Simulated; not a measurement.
# What isotropic strain −0.82 % does to Te

The parent structure is Te (space group P3_121, No. 152; a = 4.624 Å, c = 5.904 Å; made of chains).

Perturbation: every lattice vector is shortened by 0.82 %; the atoms relax in the strained cell.

Level of theory: DFT with r2SCAN, PAW potentials and a 500 eV plane-wave cutoff, scalar-relativistic without spin-orbit coupling, earlier PAW set. Γ-centred 8×8×6 mesh, Fermi–Dirac width 0.05 eV.

| quantity | base | changed | shift |
|---|---|---|---|
| volume per atom | 36.44 Å³ | 35.55 Å³ | -0.89 Å³ |
| space group | P3_121 (No. 152) | P3_121 (No. 152) | – |
| shortest interatomic distance | 2.827 Å | 2.831 Å | +0.004 Å |
| energy relative to the base (free energy F) | 0 meV/atom | +1.4 meV/atom | +1.4 meV/atom |
| pressure (mean of the normal stresses, compression positive) | 0.0 kbar | 5.1 kbar | +5.1 kbar |
| band gap | 0.54 eV | 0.54 eV | 0.00 eV |
| gap character | indirect, L–H (80 % along) → H | indirect, L–H (80 % along) → H | – |
| smallest direct gap | 0.59 eV | 0.60 eV | +0.004 eV |
| mean gap deformation potential ΔEg/Δln V | – | -0.1 eV | – |
| width of the top valence band | 2.26 eV | 2.44 eV | +0.18 eV |
| electron mass (principal values) | 0.088, 0.11, 0.11 mₑ (at H) | 0.086, 0.11, 0.11 mₑ (at H) | – |
| largest internal atomic displacement | – | 0.021 Å | – |

With Te present, leaving out spin-orbit coupling can change the band edges. Effective masses come from finite differences of ±0.01 Å⁻¹. Stability against distortions was not tested. No dispersion term is included, though the crystal is made of layers, chains or molecules, so its spacings can come out too wide.
